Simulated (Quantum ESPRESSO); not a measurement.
# Short convergence ladders for CsCaH3 (Pm-3m, 5 atoms in the cell)

```yaml
crystal:
  lattice:
    - [4.59808, 0.00000, 0.00000]
    - [0.00000, 4.59808, 0.00000]
    - [0.00000, 0.00000, 4.59808]
  atoms:
    - { symbol: Cs, position: [0.00000, 0.00000, 0.00000] }
    - { symbol: Ca, position: [0.50000, 0.50000, 0.50000] }
    - { symbol: H, position: [0.50000, 0.00000, 0.50000] }
    - { symbol: H, position: [0.00000, 0.50000, 0.50000] }
    - { symbol: H, position: [0.50000, 0.50000, 0.00000] }
```

Base method: LDA (PZ), GBRV 1.5 ultrasoft (LDA) pseudopotentials (plane waves; Quantum ESPRESSO 7.5).

Base settings: ecutwfc = 40 Ry; ecutrho = 200 Ry; occupations = fixed; potentials = {Cs: cs_lda_v1.uspp.F.UPF, Ca: ca_lda_v1.uspp.F.UPF, H: h_lda_v1.4.uspp.F.UPF}; K_POINTS = automatic 3 3 3 0 0 0; nbnd = 15; conv_thr = 1e-10 Ry; mixing_beta = 0.7.

**Zone-centre phonons against the cutoff**

In this ladder: ph.x.tr2_ph = 1e-14; ph.x.fildyn = dyn.G; ph.x.epsil = true; dynmat.x.fildyn = dyn.G; dynmat.x.asr = simple. Moved along: ecutrho.

The mesh stays at the base's, so the ladder's end is converged at best in this setting alone.

Frequencies are those of the unrelaxed cell, without the LO-TO term of polar crystals.

Only quantities that move along the ladder and can be compared are tabulated.

```tsv
ecutwfc	highest zone-centre frequency (cm⁻¹)	lowest optical frequency (cm⁻¹)	largest Born charge (mean of the diagonal) (e)
20 Ry	986.2	104.0	1.942
24 Ry	978.1	103.6	1.910
28 Ry	977.3	103.8	1.906
34 Ry	977.1	103.6	1.907
40 Ry	977.0	103.7	1.907
48 Ry	980.0	105.4	1.907
60 Ry	980.0	105.4	1.907
```

Coarsest ecutwfc that holds the largest Born charge (mean of the diagonal) within 0.005 e of the last step, with all finer ones: 24 Ry; the step before is off by 0.035 e.

Coarsest ecutwfc that holds the lowest optical frequency within 1 cm⁻¹ of the last step, with all finer ones: 48 Ry; the step before is off by 1.8 cm⁻¹.

Coarsest ecutwfc that holds the highest zone-centre frequency within 5 cm⁻¹ of the last step, with all finer ones: 24 Ry; the step before is off by 6.2 cm⁻¹.

**Zone-centre phonons against the SCF threshold**

In this ladder: ph.x.tr2_ph = 1e-14; ph.x.fildyn = dyn.G; ph.x.epsil = true; dynmat.x.fildyn = dyn.G; dynmat.x.asr = simple.

The mesh stays at the base's, so the ladder's end is converged at best in this setting alone.

Frequencies are those of the unrelaxed cell, without the LO-TO term of polar crystals.

Only quantities that move along the ladder and can be compared are tabulated.

| conv_thr | highest zone-centre frequency (cm⁻¹) |
|---|---|
| 7.3e-05 Ry | 979.2 |
| 7.3e-07 Ry | 977.1 |
| 7.3e-09 Ry | 977.0 |
| 7.3e-11 Ry | 977.0 |
| 7.3e-13 Ry | 977.0 |

Coarsest conv_thr that holds the highest zone-centre frequency within 2 cm⁻¹ of the last step, with all finer ones: 7.3e-07 Ry; the step before is off by 2.2 cm⁻¹.

**The dielectric constant against the mesh**

In this ladder: ph.x.tr2_ph = 1e-14; ph.x.trans = false; ph.x.epsil = true; ph.x.zeu = true.

Only quantities that move along the ladder and can be compared are tabulated.

```csv
K_POINTS,largest Born charge (mean of the diagonal) (e),mean ε∞
automatic 2 2 2 0 0 0,2.164,4.783
automatic 3 3 3 0 0 0,1.907,3.587
automatic 4 4 4 0 0 0,1.920,3.683
automatic 6 6 6 0 0 0,1.916,3.656
automatic 9 9 9 0 0 0,1.915,3.655
automatic 13 13 13 0 0 0,1.915,3.655
```

Coarsest K_POINTS that holds the mean ε∞ within 0.02 of the last step, with all finer ones: automatic 6 6 6 0 0 0; the step before is off by 0.027.

Coarsest K_POINTS that holds the largest Born charge (mean of the diagonal) within 0.02 e of the last step, with all finer ones: automatic 3 3 3 0 0 0; the step before is off by 0.25 e.

On the base run: the starting cell comes from a database of computed structures (which also holds hypothetical and non-ambient phases and stackings), without a prior relaxation at this level. Its lattice was rescaled by up to half a per cent.
